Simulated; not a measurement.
Start from Au in the fcc (Cu type) structure (space group Fm-3m, No. 225; a = 4.083 Å; relaxed with 0.1 eV smearing). Axes: x, y, z lie along the cube axes.

Computed with plane-wave PAW DFT at the PBEsol level (unnamed code 420 eV), no spin-orbit coupling.

Base values:

```
Property                        Result
-----------------------------  -------
Shortest interatomic distance  2.887 Å
```

It is then changed as follows: uniaxial strain ε_zz = −3.00 %, all other strain components held at zero; the atoms relax in the strained cell.

Problem. How does this affect the stress?

Solution. The stress (xx, yy, zz, yz, xz, xy; compression positive) comes out as (5.5, 5.5, 6.4, 0.0, 0.0, 0.0) GPa.

Problem. Predict the new energy relative to the base.

Solution. The energy grows by 10 meV/atom.

Problem. How does this affect the shortest interatomic distance?

Solution. The shortest interatomic distance drops by 0.043 Å (2.887 Å → 2.844 Å).

Stability against distortions was not tested.
